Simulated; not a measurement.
Effect of uniaxial strain ε_zz = +0.60 % on CsPbBr3

Base system: CsPbBr$_{3}$ in the cubic perovskite structure (space group Pm-3m, No. 221; a = 5.770 Å). Axes: x, y, z lie along the cube axes.

Perturbation: the cell is stretched by 0.60 % along z with no lateral relaxation; the atoms relax in the strained cell.

Level of theory: LDA, PAW, cutoff 420 eV, without spin-orbit coupling. Settings: 6×6×6 k-points, 0.05 eV Fermi–Dirac smearing.

```json
[
 {"quantity": "volume per atom", "base": "38.42 Å³", "changed": "38.65 Å³", "shift": "+0.23 Å³"},
 {"quantity": "space group", "base": "Pm-3m (No. 221)", "changed": "P4/mmm (No. 123)", "shift": "–"},
 {"quantity": "shortest interatomic distance", "base": "2.885 Å", "changed": "2.885 Å", "shift": "0.000 Å"},
 {"quantity": "energy relative to the base (free energy F)", "base": "0 meV/atom", "changed": "+0.3 meV/atom", "shift": "+0.3 meV/atom"},
 {"quantity": "pressure (mean of the normal stresses, compression positive)", "base": "0.00 GPa", "changed": "-0.15 GPa", "shift": "-0.15 GPa"},
 {"quantity": "band gap", "base": "1.17 eV", "changed": "1.16 eV", "shift": "-0.003 eV"},
 {"quantity": "gap character", "base": "–", "changed": "direct at A", "shift": "–"},
 {"quantity": "hole mass", "base": "0.11 mₑ (at R)", "changed": "0.11 mₑ (at A)", "shift": "–"},
 {"quantity": "valley order (the lowest conduction-band minima on the path, energy above the VBM, named in the base's zone)", "base": "R along ⟨111⟩ 1.17 eV; Γ 2.42 eV", "changed": "R along [111] 1.16 eV; Γ 2.45 eV", "shift": "–"},
 {"quantity": "stress (xx, yy, zz, yz, xz, xy; compression positive)", "base": "–", "changed": "(-0.04, -0.04, -0.36, 0.00, 0.00, 0.00) GPa", "shift": "–"}
]
```

Final structure:

```yaml
crystal:
  lattice:
    - [5.77022, 0.00000, 0.00000]
    - [0.00000, 5.77022, 0.00000]
    - [0.00000, 0.00000, 5.80484]
  atoms:
    - { symbol: Cs, position: [0.00000, 0.00000, 0.00000] }
    - { symbol: Pb, position: [0.50000, 0.50000, 0.50000] }
    - { symbol: Br, position: [0.50000, 0.00000, 0.50000] }
    - { symbol: Br, position: [0.00000, 0.50000, 0.50000] }
    - { symbol: Br, position: [0.50000, 0.50000, 0.00000] }
```

Cost of the whole job for the changed cell (relaxation, final SCF and bands): very roughly 60 core-seconds.

With Pb present, leaving out spin-orbit coupling can change the band edges. Masses are band curvatures over ±0.01 Å⁻¹ around the edge. No phonon test of stability was made. Many cubic perovskites are stable only at high temperature; tilts and polar distortions were not tested. This is not the structure that CsPbBr3 has at room temperature and ambient pressure. k-point labels follow each cell's own Brillouin zone.
